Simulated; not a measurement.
zinc blende GaP, (001) cell, strained to ZnS (held in plane at the lattice of ZnS): strain -1.13 and -1.13 % in plane, +0.93 % along the normal after relaxing.

```
CELL_PARAMETERS angstrom
      3.84930     0.00000     0.00000
      0.00000     3.84930     0.00000
      0.00000     0.00000     5.55740
ATOMIC_POSITIONS crystal
  Ga 0.00000 0.00000 0.00000
  P  0.50000 0.00000 0.25000
  Ga 0.50000 0.50000 0.50000
  P  0.00000 0.50000 0.75000
```

Methods: PBE (plane waves to 420 eV, PAW); HSE06 (plane waves to 420 eV, PAW). Geometries and values that name no level are of the first. Scalar-relativistic, without spin–orbit coupling; PBE gaps are too small against experiment. Its k-point mesh 8×8×6, Fermi–Dirac width 0.01 eV. HSE06 ran on meshes of its own (5×5×4); its edges and gaps are taken over the mesh and over extra points off it, mostly where PBE has its edges.

All levels ran on one geometry.

```tsv
level	mesh	gap (eV)	valence edge over the mean potential (eV)	conduction edge (eV)
PBE	8×8×6	1.52	3.52	5.04
HSE06	5×5×4	…	…	…
```

Some entries are withheld; supply them.


- HSE06, gap (eV): 2.19
- HSE06, valence edge over the mean potential (eV): 3.09
- HSE06, conduction edge (eV): 5.28
